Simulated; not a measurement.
Consider this model of amorphous Al48O72 on wurtzite GaN (0001). Atoms 1 to 120 are the crystal's; the lateral cell is the crystal's, and c was relaxed. No test for moments was run.

```
Al4Ga5N5O6
1.0
    9.65543     0.00000     0.00000
    0.00000    11.14913     0.00000
    0.00000     0.00000    26.15417
Ga N Al O
60 60 48 72
Direct
  0.99766   0.17543   0.03173
  0.16651   0.42599   0.03467
  0.00220   0.67602   0.03841
  0.16470   0.92284   0.03275
  0.33345   0.17507   0.03423
  0.50250   0.43826   0.03792
  0.33277   0.67950   0.03303
  0.49726   0.92730   0.03351
  0.66367   0.18098   0.03744
  0.83766   0.42530   0.03930
  0.66410   0.68053   0.03702
  0.83397   0.92684   0.03667
  0.16458   0.08660   0.13435
  0.00115   0.33453   0.13589
  0.16730   0.58602   0.13526
  0.99973   0.83772   0.13578
  0.49791   0.08663   0.13531
  0.33241   0.33663   0.13485
  0.49799   0.58985   0.13649
  0.33185   0.83748   0.13413
  0.83316   0.08793   0.13532
  0.66563   0.33804   0.13648
  0.83254   0.58732   0.13646
  0.66521   0.83866   0.13551
  0.99882   0.16415   0.23651
  0.16489   0.41435   0.23553
  0.99935   0.66384   0.23521
  0.16550   0.91610   0.23511
  0.33044   0.16423   0.23538
  0.49796   0.41453   0.23519
  0.33086   0.66480   0.23510
  0.49885   0.91517   0.23516
  0.66502   0.16447   0.23526
  0.83268   0.41390   0.23587
  0.66549   0.66570   0.23544
  0.83155   0.91527   0.23547
  0.16378   0.07448   0.33778
  0.99932   0.32365   0.33736
  0.16505   0.57314   0.33631
  0.99868   0.82338   0.33356
  0.49697   0.07618   0.33524
  0.32884   0.32447   0.33481
  0.49869   0.57390   0.33397
  0.33279   0.82475   0.33306
  0.82992   0.07380   0.33647
  0.66412   0.32298   0.33491
  0.83054   0.57343   0.33495
  0.66503   0.82382   0.33616
  0.99148   0.15228   0.43893
  0.16597   0.40261   0.44166
  0.99626   0.65138   0.43280
  0.16667   0.89617   0.43250
  0.32876   0.16036   0.43716
  0.49379   0.40008   0.43153
  0.33462   0.65516   0.43182
  0.49708   0.90686   0.43234
  0.66079   0.15196   0.43655
  0.82942   0.39930   0.43327
  0.66149   0.64883   0.43649
  0.83523   0.89809   0.43465
  0.16600   0.09542   0.00551
  0.99959   0.34330   0.00923
  0.16469   0.59248   0.01174
  0.99537   0.83898   0.01303
  0.50281   0.09774   0.00947
  0.34112   0.34471   0.01402
  0.50192   0.60260   0.00881
  0.33256   0.84533   0.00992
  0.82534   0.09410   0.01241
  0.66716   0.35122   0.01679
  0.83263   0.59223   0.01768
  0.66853   0.84729   0.01248
  0.99924   0.17032   0.10955
  0.16573   0.41962   0.11152
  0.99990   0.67052   0.11428
  0.16505   0.92144   0.11065
  0.33170   0.17024   0.11059
  0.49927   0.42376   0.11363
  0.33226   0.67110   0.11124
  0.49894   0.92183   0.11103
  0.66474   0.17203   0.11334
  0.83476   0.41991   0.11455
  0.66574   0.67187   0.11331
  0.83280   0.92165   0.11318
  0.16422   0.08249   0.21121
  0.99898   0.33040   0.21240
  0.16561   0.58088   0.21176
  0.99887   0.83208   0.21270
  0.49767   0.08229   0.21191
  0.33150   0.33123   0.21171
  0.49852   0.58264   0.21274
  0.33180   0.83243   0.21163
  0.83256   0.08260   0.21222
  0.66538   0.33208   0.21271
  0.83169   0.58144   0.21288
  0.66525   0.83265   0.21201
  0.99779   0.15748   0.31368
  0.16291   0.40837   0.31182
  0.99843   0.65625   0.31187
  0.16513   0.91020   0.31185
  0.32893   0.15734   0.31211
  0.49766   0.40713   0.31147
  0.33066   0.65745   0.31146
  0.50025   0.90946   0.31186
  0.66460   0.15748   0.31174
  0.83205   0.40670   0.31276
  0.66534   0.65899   0.31190
  0.83072   0.90818   0.31229
  0.16174   0.06887   0.41820
  0.99850   0.31826   0.41461
  0.16574   0.56962   0.41416
  0.99933   0.81699   0.40866
  0.49478   0.07391   0.41196
  0.32635   0.32104   0.40939
  0.49905   0.56801   0.40963
  0.33563   0.82097   0.40800
  0.82696   0.06743   0.41340
  0.66317   0.31692   0.41196
  0.82831   0.56720   0.41207
  0.66398   0.81748   0.41518
  0.70075   0.25688   0.67040
  0.43526   0.66316   0.74361
  0.48138   0.07864   0.53436
  0.99548   0.18304   0.85138
  0.50826   0.63457   0.92894
  0.19736   0.13702   0.75062
  0.50486   0.11148   0.93544
  0.74685   0.51632   0.76457
  0.14331   0.44082   0.82890
  0.80096   0.24180   0.53756
  0.82930   0.54499   0.53022
  0.33458   0.85024   0.93115
  0.83783   0.59063   0.94678
  0.29567   0.11951   0.63041
  0.73839   0.97785   0.66008
  0.10822   0.61412   0.74506
  0.15143   0.92833   0.83884
  0.18730   0.05871   0.93423
  0.61528   0.72549   0.82257
  0.35250   0.37069   0.94396
  0.49694   0.12308   0.73280
  0.03642   0.77792   0.53655
  0.51002   0.76036   0.63904
  0.69766   0.00918   0.83695
  0.99730   0.34372   0.93415
  0.80158   0.09429   0.93963
  0.32947   0.33705   0.54145
  0.66513   0.36620   0.94510
  0.23310   0.35830   0.66180
  0.04507   0.88447   0.72756
  0.69520   0.23754   0.79717
  0.98752   0.25278   0.64050
  0.01504   0.97195   0.63497
  0.46296   0.39163   0.76165
  0.74155   0.53384   0.64799
  0.35154   0.81424   0.52970
  0.15868   0.58867   0.93563
  0.88985   0.76235   0.81569
  0.48013   0.48006   0.64182
  0.99120   0.83083   0.93627
  0.30564   0.67764   0.84705
  0.48847   0.55099   0.53043
  0.03993   0.55700   0.62163
  0.22390   0.73950   0.64172
  0.91251   0.99979   0.54387
  0.67654   0.84862   0.93917
  0.38937   0.25630   0.83827
  0.97631   0.32405   0.74850
  0.27367   0.64338   0.77490
  0.87942   0.87706   0.50428
  0.29446   0.83619   0.85179
  0.58760   0.61334   0.63132
  0.00415   0.83795   0.85494
  0.81553   0.13841   0.83612
  0.36258   0.01516   0.92481
  0.36668   0.78736   0.59565
  0.30905   0.38494   0.80754
  0.48858   0.63661   0.85437
  0.53623   0.77455   0.76726
  0.65044   0.15105   0.51460
  0.64226   0.85279   0.65129
  0.95895   0.64411   0.50544
  0.73633   0.85439   0.82834
  0.90591   0.95603   0.69399
  0.39612   0.67175   0.50223
  0.66233   0.60098   0.51233
  0.13832   0.86883   0.66874
  0.84453   0.92631   0.93073
  0.47556   0.40626   0.50291
  0.11026   0.68385   0.58847
  0.05200   0.91623   0.57296
  0.87524   0.26706   0.69529
  0.13827   0.97755   0.76988
  0.61534   0.08301   0.78443
  0.09861   0.11793   0.62980
  0.41654   0.04619   0.59383
  0.51078   0.45260   0.92792
  0.83069   0.43539   0.92753
  0.63881   0.39699   0.64369
  0.37921   0.70529   0.68149
  0.39187   0.48815   0.58342
  0.13921   0.27026   0.70542
  0.37776   0.23726   0.90571
  0.66047   0.21294   0.92951
  0.63860   0.10447   0.67812
  0.15989   0.57920   0.85969
  0.31240   0.27536   0.60982
  0.05615   0.46981   0.76794
  0.07624   0.40070   0.62833
  0.31169   0.67269   0.92482
  0.04768   0.20255   0.78504
  0.57154   0.27687   0.72868
  0.35526   0.15611   0.78696
  0.03628   0.34005   0.86359
  0.93480   0.14169   0.51204
  0.95351   0.18321   0.92287
  0.17980   0.42506   0.93348
  0.13281   0.07672   0.86722
  0.55600   0.52922   0.75313
  0.17896   0.38767   0.51106
  0.50859   0.80472   0.92461
  0.15098   0.90048   0.93187
  0.82450   0.54721   0.70528
  0.63356   0.01089   0.90231
  0.70575   0.67986   0.92215
  0.00041   0.74642   0.75877
  0.36988   0.43332   0.69335
  0.80560   0.36478   0.78091
  0.83790   0.01265   0.60463
  0.55240   0.31816   0.82229
  0.33448   0.10052   0.69704
  0.99246   0.66666   0.93004
  0.12480   0.61492   0.67747
  0.18521   0.82466   0.49925
  0.82283   0.39023   0.50881
  0.36040   0.18480   0.50869
  0.82768   0.25363   0.60346
  0.77607   0.63441   0.81012
  0.86402   0.55244   0.59779
  0.46414   0.92955   0.50470
```

Computed with PBE, scalar-relativistic without spin-orbit coupling (plane waves to 420 eV, PAW).

The film was packed at random, melted and quenched on the CHGNet potential while the crystal's atoms were held, annealed with the faces free, and all was then relaxed with DFT. O and N atoms were pushed apart under 1.9 Å during the dynamics, to hinder bonds among them. The hot cell started wider than the set density and was brought back towards it in steps. It is the lowest in DFT energy of 8 quenches. It is a model cell: composition and starting density were chosen by hand. No dispersion term was used.

Bonds are counted up to Ga-Ga 2.68 Å, Ga-N 2.26 Å, Ga-Al 2.67 Å, Ga-O 2.26 Å, N-N 1.70 Å, N-Al 2.30 Å, N-O 1.64 Å, Al-Al 2.66 Å, Al-O 2.34 Å, O-O 1.58 Å. Two cations that share two anions don't count as bonded, nor two that share one unless they lie closer than Ga-Ga 2.61 Å, Ga-Al 2.60 Å, Al-Al 2.59 Å.

Which bonds join crystal and film, and how many per nm² of interface (two interfaces a cell)?

Ga-O: 12 (5.6 per nm²), N-Al: 12 (5.6 per nm²).

Give the coordination and bond lengths of the film's atoms.


| Quantity | Result |
|---|---|
| Mean coordination of Al by anions | 4.48 (27 with 4, 19 with 5, 2 with 6) |
| Mean coordination of O | 2.99 (5 with 2, 63 with 3, 4 with 4) |
| Mean Al-O bond | 1.847 Å (spread 0.095 Å, 203 counted) |
| Bond angle at Al | mean 107.6°, spread 22.0° |
| Bond angle at O | mean 116.5°, spread 15.8° |
